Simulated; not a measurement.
Data:

```
HfS2
1.0
    3.54750     0.00000     0.00000
   -1.77375     3.07223     0.00000
    0.00000     0.00000     5.57597
Hf S
1 2
Cartesian
  0.00000   0.00000   0.00000
  1.77375   1.02408   4.11531
  0.00000   2.04815   1.46067
```

These are PBEsol+D3BJ, rigid bands (plane waves, PAW, scalar-relativistic) values and carry that method's errors. Cell: cell and atoms relaxed with PBEsol+d3bj.

Q: What conductivity effective mass do dilute holes have at 300 K?

A: 1.82 (x), 1.82 (y), 0.21 (z) mₑ.

Q: What conductivity effective mass do dilute electrons have at 300 K?

A: 0.40 (x), 0.40 (y), 1.31 (z) mₑ.

Q: And the band gap?

A: 0.45 eV at this level; semilocal functionals usually fall short of the measured gap.

Rigid bands, one relaxation time for all states, no polarons. Spin-orbit coupling is left out; where it splits the top of the valence band it changes the hole mass and lowers the gap. Geometry: cell and atoms relaxed with PBEsol+D3(BJ).

Structure: HfS2 (P-3m1), the known layered CdI2-type (1T) phase. The relaxed cell is shorter along c than the measured one, which also narrows the gap.
